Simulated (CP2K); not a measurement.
**Several settings converged on CaC2 (I4/mmm, lowered to I4mm by a displaced atom, 3 atoms in the cell)**

```
CaC2
1.0
    4.23254     0.00000     0.00000
    0.66113     4.18058     0.00000
   -2.44683    -2.09029     2.74919
Ca C
1 2
Direct
  0.00777   0.00777   0.00000
  0.59789   0.59789   0.00000
  0.40211   0.40211   0.00000
```

Base method: PBEsol, GPW, DZVP-MOLOPT-SR-GTH basis, GTH-PBE potentials (GTH_POTENTIALS) (CP2K).

Base settings: CUTOFF = 500 Ry; REL_CUTOFF = 60 Ry; SMEAR/METHOD = FERMI_DIRAC; ELECTRONIC_TEMPERATURE = 580.23 K; KPOINTS/SCHEME = MONKHORST-PACK 3 3 3; XC_FUNCTIONAL = PBE:PBESOL; Ca/BASIS_SET = DZVP-MOLOPT-SR-GTH-q10; Ca/POTENTIAL = GTH-PBE-q10; C/BASIS_SET = DZVP-MOLOPT-SR-GTH-q4; C/POTENTIAL = GTH-PBE-q4.

**The setting basis**

Level of the last step: DFT PBEsol, GPW, TZV2P-MOLOPT-PBE-GTH basis, GTH-PBE potentials (POTENTIAL_UZH).

Moved along: Ca/BASIS_SET, C/BASIS_SET, Ca/POTENTIAL, C/POTENTIAL, METHOD, CUTOFF, ADDED_MOS. The two pob sets are run with all electrons (GAPW, 400 Ry), the others with GTH potentials (GPW, 500 Ry). Steps to and from the pob rows, the last one included, thus mix the change of basis with that of the treatment of the core. The two SR sets use potentials from GTH_POTENTIALS, the other GTH rows those from POTENTIAL_UZH, so steps between these two groups change the potential file as well as the basis.

The second cell is the first with its lattice scaled by 0.98.

The mesh stays at the base's, so the ladder's end is converged at best in this setting alone.

The sets are ordered by size and need not be nested.

Only quantities that move along the ladder and can be compared are tabulated; the gap is left out on so coarse a mesh.

| basis (functions) | energy of the compressed cell less the first (meV/atom) | pressure (GPa) | largest difference of a force vector from the last step's (eV/Å) |
|---|---|---|---|
| SZV-MOLOPT-SR-GTH-q10; SZV-MOLOPT-SR-GTH-q4 (13) | 29.60 | 1.43 | 1.839 |
| DZVP-MOLOPT-PBE-GTH-q10; DZVP-MOLOPT-PBE-GTH-q4 (40) | 7.63 | -1.63 | 0.121 |
| DZVP-MOLOPT-SR-GTH-q10; DZVP-MOLOPT-SR-GTH-q4 (40) | 4.85 | -2.17 | 0.099 |
| pob-DZVP-rev2 (47) | -12.98 | -5.50 | 0.868 |
| TZVP-MOLOPT-PBE-GTH-q10; TZVP-MOLOPT-PBE-GTH-q4 (49) | 8.33 | -1.49 | 0.076 |
| pob-TZVP-rev2 (59) | 3.64 | -2.45 | 0.404 |
| TZV2P-MOLOPT-PBE-GTH-q10; TZV2P-MOLOPT-PBE-GTH-q4 (81) | 5.84 | -1.87 | 0.000 |

Coarsest basis (functions) that holds the energy of the compressed cell less the first within 2 meV/atom: not settled: the last two steps still differ by 2.2 meV/atom, over half the tolerance, so the ladder does not show it.

Coarsest basis (functions) that holds the forces within 0.02 eV/Å: not settled: the last two steps still differ by 0.40 eV/Å, over half the tolerance, so the ladder does not show it.

Coarsest basis (functions) that holds the pressure within 1 GPa: not settled: the last two steps still differ by 0.58 GPa, over half the tolerance, so the ladder does not show it.

**The setting rel cutoff**

The second cell is the first with its lattice scaled by 0.98.

The mesh stays at the base's, so the ladder's end is converged at best in this setting alone.

Only quantities that move along the ladder and can be compared are tabulated; the gap is left out on so coarse a mesh.

| REL_CUTOFF | free energy less the last step's (meV/atom) | energy of the compressed cell less the first (meV/atom) | pressure (GPa) | largest difference of a force vector from the last step's (eV/Å) |
|---|---|---|---|---|
| 20 Ry | -6.02 | 6.79 | -1.78 | 0.017 |
| 30 Ry | 0.00 | 4.85 | -2.17 | 0.000 |
| 40 Ry | 0.00 | 4.85 | -2.17 | 0.000 |
| 50 Ry | 0.00 | 4.85 | -2.17 | 0.000 |
| 60 Ry | 0.00 | 4.85 | -2.17 | 0.000 |
| 80 Ry | 0.00 | 4.85 | -2.17 | 0.000 |
| 100 Ry | 0.00 | 4.85 | -2.17 | 0.000 |

Coarsest REL_CUTOFF that holds the pressure within 0.05 GPa of the last step, with all finer ones: 30 Ry; the step before is off by 0.39 GPa.

Coarsest REL_CUTOFF that holds the free energy within 1 meV/atom of the last step, with all finer ones: 30 Ry; the step before is off by 6.0 meV/atom.

Coarsest REL_CUTOFF that holds the forces within 0.01 eV/Å of the last step, with all finer ones: 30 Ry; the step before is off by 0.017 eV/Å.

On the base run: the starting cell comes from a database of computed structures (which also holds hypothetical and non-ambient phases and stackings), without a prior relaxation at this level. Its lattice was rescaled by up to half a per cent. One atom was moved a little off its site on purpose. Values carry the incompleteness of an atom-centred basis. The potentials were made for another functional than the one used.

Left out of this page: 1 run of the series unsound by tests on forces, stress, charge or solver warnings.
